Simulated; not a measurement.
Take LiTaO3 (space group R3c, No. 161) as the base.

```
LiTaO3
1.0
    2.56833     1.48282     4.60031
   -2.56833     1.48282     4.60031
    0.00000    -2.96565     4.60031
Li Ta O
2 2 6
Direct
  0.70482   0.70482   0.70482
  0.20482   0.20482   0.20482
  0.98786   0.98786   0.98786
  0.48786   0.48786   0.48786
  0.62250   0.87186   0.26267
  0.87186   0.26267   0.62250
  0.26267   0.62250   0.87186
  0.76267   0.37186   0.12250
  0.37186   0.12250   0.76267
  0.12250   0.76267   0.37186
```

Cartesian axes are those of the cell as printed.

Calculations: DFT with r2SCAN, PAW potentials and a 500 eV plane-wave cutoff, no spin-orbit coupling.

It is then changed as follows: a pure shear with ε_xz = ε_zx = 0.0159; the atoms relax in the strained cell.

Task: Estimate the effect on the stress and largest internal atomic displacement.

Result: The stress (xx, yy, zz, yz, xz, xy; compression positive) amounts to (0.28, 0.03, 0.23, -0.17, -3.03, 0.23) GPa; the largest internal atomic displacement amounts to 0.031 Å.

Stability against distortions was not tested.
